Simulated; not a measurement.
End structure of the (113) surface of silicon, 1 pair of surface atoms bonded, B on one of 4 atoms under the surface, no caps (bottom of the slab: built like the top, H on every dangling bond, free):

```xyz
40
Lattice="7.7357 0.0000 0.0000 1.9339 6.4141 0.0000 0.0000 0.0000 31.5000" Properties=species:S:1:pos:R:3 pbc="T T T"
Si     0.7108     0.0646     9.6216
Si     3.1320     0.0302     9.6045
Si     3.7953     2.2828     9.9097
Si     7.8114     2.3273     9.9262
Si     1.9520     3.0015    11.1835
Si     5.7895     2.8433    11.0716
Si     5.7387     5.1953    11.5066
Si     1.9912     5.3088    11.5749
Si     3.8934     5.8193    12.8607
Si     7.7101     5.8420    12.7036
Si     5.7904     1.7466    13.1673
Si     1.9452     1.7571    13.2064
Si     3.8777     2.3384    14.4343
Si     7.7250     2.3256    14.4177
Si     7.7303     4.6743    14.7963
Si     3.8704     4.6546    14.8881
Si     5.8018     5.2479    16.0771
Si     1.9339     5.2479    16.0771
Si     7.7357     1.1662    16.4894
Si     3.8679     1.1662    16.4894
Si     5.8167     1.7295    17.7882
Si     1.9206     1.7440    17.6841
Si     1.9288     4.0607    18.1192
Si     5.8422     4.1000    18.1450
Si     7.7843     4.6888    19.4025
Si     3.8649     4.6775    19.3323
Si     1.8097     0.6232    19.7689
Si     6.0291     0.6040    19.9135
B      7.7723     1.2312    20.8993
Si     3.8779     1.0126    20.9269
Si     3.7789     3.3154    21.3257
Si     7.7596     3.2573    21.3452
Si     1.9157     4.1338    22.4763
Si     5.7338     4.2908    22.0798
Si     3.1005    -0.0733    22.8864
Si     0.8056    -0.1391    22.1399
H      2.0974     5.8746     8.3593
H      5.5687     5.8626     8.3134
H      3.7851     3.0030     8.5876
H      7.8198     3.0561     8.6095
```

Slab: 40 atoms, 15.3 Å thick at the start with caps and adatoms; k 4x5x1, smearing 0.025 eV, dipole-corrected; 4 atoms held, the rest relaxed; no symmetry held; spin-polarised, ending with about 0.7 μB a cell, a value that depends on the mesh; orders that need a larger cell were not tried, no spin-orbit, no U. The slab shows no gap on its mesh. In PBE it lies 0.12 eV a 1x1 cell over the lowest computed structure of the same composition (1 pair of surface atoms bonded, B on one of 4 surface atoms, no caps).

Question: What work function of the top face does PBE give?

Answer: 4.80 eV
